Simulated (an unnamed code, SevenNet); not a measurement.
For HgTe (P3₂21, No. 154, 6 atoms in the cell; start mp-1071269; a measured phase of this formula has another space group), the machine-learned potential SevenNet-0 (trained on PBE and PBE+U data) gives:

```
Property                Value
-------------------  --------
lattice constant a    4.631 Å
lattice parameter c  10.714 Å
```

Question: What does PBEsol (plane waves, PAW; the unnamed code) give for the same quantities?

Answer: 
- lattice constant a: 4.514 Å (falls by 2.5 %)
- lattice parameter c: 10.152 Å (falls by 5.2 %)

Changes are worked out from the printed values.

Unless a cell is named, each level is at its own relaxed cell (SevenNet-0 33.16, PBEsol 29.85 Å³/atom).

Levels without +SOC leave out spin–orbit coupling, which shifts energies and cells of such heavy elements.

Caveats: the relaxation could not lower the start's symmetry, so the cell can be a saddle point above a distorted one (SevenNet-0, PBEsol). The unnamed code's density-functional and Hartree–Fock values are scalar-relativistic unless marked +SOC, with PAW data made under PBE.

A start named mp-… is a Materials Project structure, which need not be a measured phase.
